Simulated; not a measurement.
## A computed series for Cs2AgBiBr6: response to strain

The reference is Cs₂AgBiBr₆ (space group Fm-3m, No. 225; a = 11.477 Å). Axes: x, y, z lie along the cube axes.

Strains are applied to the cell and any free atomic positions relax; under biaxial strain the out-of-plane vector relaxes too.

Levels (PAW): PBE (420 eV, no SOC); r2SCAN (500 eV, spin-orbit coupling left out).

The base cell above is that of PBE; each level relaxes its own structures.

Notes on the quantities. energy relative to the base: free energy F.

| case | energy relative to the base, PBE | energy relative to the base, r2SCAN |
|---|---|---|
| biaxial strain −4.07 %, plane normal [001], relaxed out of plane | +17 meV/atom | +22 meV/atom |
| biaxial strain −0.96 %, plane normal [110], relaxed out of plane | +0.6 meV/atom | +0.8 meV/atom |
| isotropic strain −3.34 % | +29 meV/atom | +33 meV/atom |
| uniaxial strain ε_yy = −0.57 % | +0.1 meV/atom | +0.2 meV/atom |
| uniaxial strain ε_zz = −3.52 % | +5.7 meV/atom | ___ |
| uniaxial strain ε_zz = +0.39 % | +0.1 meV/atom | ___ |
| strain tensor (xx, yy, zz, yz, xz, xy) = (+1.88, +1.91, +0.97, +0.44, −1.18, −0.85) % | +5.7 meV/atom | ___ |
| strain tensor (xx, yy, zz, yz, xz, xy) = (+1.71, +0.72, −1.30, −0.90, −0.90, +0.93) % | +1.8 meV/atom | ___ |

Some entries are withheld; estimate them.


- uniaxial strain ε_zz = −3.52 %, energy relative to the base, r2SCAN: +7.0 meV/atom
- uniaxial strain ε_zz = +0.39 %, energy relative to the base, r2SCAN: +0.1 meV/atom
- strain tensor (xx, yy, zz, yz, xz, xy) = (+1.88, +1.91, +0.97, +0.44, −1.18, −0.85) %, energy relative to the base, r2SCAN: +6.7 meV/atom
- strain tensor (xx, yy, zz, yz, xz, xy) = (+1.71, +0.72, −1.30, −0.90, −0.90, +0.93) %, energy relative to the base, r2SCAN: +2.4 meV/atom

The two levels differ by at most about 4.9 meV/atom. Near ties aside, they put the cases in the same order.

Stability against distortions was not tested.
